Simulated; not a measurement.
A working input for a (001) slab of Mg (cut from a parent of space group no. 194; 4 atoms in the cell) (DFT, PBE, plane waves, default PAW files):

Input:
```yaml
crystal:
  lattice:
    - [3.25339200, 0.00000000, 0.00000000]
    - [-1.62669600, 2.81751900, 0.00000000]
    - [0.00000000, 0.00000000, 19.73920000]
  atoms:
    - { symbol: Mg, position: [0.00000000, 0.00000000, 0.69603600] }
    - { symbol: Mg, position: [0.00000000, 0.00000000, 0.43465300] }
    - { symbol: Mg, position: [0.33333300, 0.66666700, 0.30396400] }
    - { symbol: Mg, position: [0.66666700, 0.33333300, 0.56534200] }
basis:
  ecutwfc: 420.0
kpoints:
  mp_grid: { grid: [9, 9, 1] }
hamiltonian:
  xc: pbe
  pseudopotentials: { kind: paw }
scf:
  occupations: { method: fermi_dirac, width: 0.1 }
output:
  forces: true
  eigenvalues: true
  stress: true
```

The run converged in 6 iterations: free energy E − TS (on the zero of these files) -7694.5269 eV; Fermi level (on the code's own zero) 1.11 eV; pressure averaged over the cell with its vacuum -0.92 GPa; largest force (vector length) 0.083 eV/Å. Each of these slips is then made, one at a time:

(1)
```diff
-    - [3.25339200, 0.00000000, 0.00000000]
-    - [-1.62669600, 2.81751900, 0.00000000]
-    - [0.00000000, 0.00000000, 19.73920000]
+    - [1.72162100, 0.00000000, 0.00000000]
+    - [-0.86081000, 1.49096700, 0.00000000]
+    - [0.00000000, 0.00000000, 10.44553500]
```

(2)
```diff
-    - [0.00000000, 0.00000000, 19.73920000]
+    - [1.62669600, 2.81751900, 0.00000000]
```

Problem. How does each altered input end?

Solution. 
(1) Cell lengths in the wrong unit (bohr against Å). The run converged in 11 iterations without an error; against the sound input the free energy goes up by 25.7 eV/atom and the largest force goes from 0.083 to 37.18 eV/Å.

(2) Linearly dependent lattice vectors. The program stopped before any SCF iteration, with the message: Error: invalid value for `crystal.lattice`: the lattice is degenerate (Ω = 0 Å³): its volume is under 1e-10 Å³.

The starting cell comes from a database of computed structures (which also holds hypothetical and non-ambient phases and stackings), without a prior relaxation at this level. The slab is cut from that crystal, and its faces are unrelaxed. Its lattice was rescaled in the plane by a random factor within 2.5 % of one. The two faces of this cut differ, and no dipole correction was used.

Left out of this page: 2 runs of the series outside the window shown, repeating another row's setting, or not comparable; 1 run of the series stopped by limits of time or memory.
